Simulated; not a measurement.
Take Al in the fcc (Cu type) structure (space group Fm-3m, No. 225; a = 4.041 Å; relaxed with 0.1 eV smearing) as the base. Axes: x, y, z lie along the cube axes.

All numbers come from DFT with PBE, PAW potentials and a 420 eV plane-wave cutoff, scalar-relativistic without spin-orbit coupling, earlier PAW set.

Now apply this change: a pure shear with ε_yz = ε_zy = -0.0143; the atoms relax in the strained cell.

Question: Predict the stress tensor and what it implies for the stiffness.

Answer: Stress of the strained cell less that of the base (GPa, compression positive):
```
    0.1     0.0     0.0
    0.0     0.1     0.9
    0.0     0.9     0.1
```

Then −Δσ/γ with γ = 2ε = -0.0286 gives secant stiffness values (nonlinear terms included at this strain): C44 ≈ 31 GPa.

Stability against distortions was not tested.
